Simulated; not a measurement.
Consider a (110) superlattice of 19 layers of Si and 1 of MgS (both in the zinc blende type), in-plane lattice that of MgS; the cell holds Si38Mg1S1 (MgS held in this type, which need not be the stable form).

All values below come from PBE (plane waves to 420 eV, PAW). Spin–orbit coupling is left out; PBE gaps are too small against experiment. Its k-point mesh 6×4×1, Fermi–Dirac width 0.01 eV.

Problem. Predict its period and gap.

Solution. 
| Property | Value |
|---|---|
| period | 38.18 Å |
| in-plane lattice vector | 4.029 Å |
| strain of bulk Si held on this lattice, in plane and along the normal | +4.17 %, then -1.59 % |
| PBE gap of the superlattice over the mesh and listed points off it | 0.32 eV |
